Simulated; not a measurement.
Stackings of Cu-slab on GaN-ML

Shifts are of the upper layer in fractions of its own cell; each row is held in its registry by symmetry or ends near it. The spacing is the height from the topmost atom of the GaN sheet to the lowest Cu atom, as both layers buckle. The vacuum step is the top level less the bottom one. Sheets (the planes next to the gap being Ga/N below and Cu above; GaN-ML a predicted or substrate-bound sheet, here free; layers strained to one cell, which strongly compresses the Cu in its plane, so that spacings and energies are those of a strained model contact, 2×2 of GaN under √7×√7 of Cu, with the lattices twisted by 19.11° in the parallel stacking and 139.11° in the antiparallel ones).

Method: PBE+D3(BJ) (plane waves to 420 eV, PAW). Scalar-relativistic, without spin–orbit coupling. A dipole correction is on.

| registry and contact | space group | spacing (Å) | energy over the lowest (meV/Å²) | vacuum step (eV) |
|---|---|---|---|---|
| antiparallel, no shift, started at 2.1 Å | P3 | … | … | +0.45 |
| antiparallel, shifted by (2/3,1/3), started at 2.1 Å | P3 | 2.20 | 0.0 | +0.41 |
| parallel, shifted by (2/3,1/3), started at 2.1 Å | P3 | 2.26 | 0.7 | +0.52 |

### Question
Fill in the missing entries.

### Answer

- antiparallel, no shift, started at 2.1 Å, spacing (Å): 2.39
- antiparallel, no shift, started at 2.1 Å, energy over the lowest (meV/Å²): 1.3
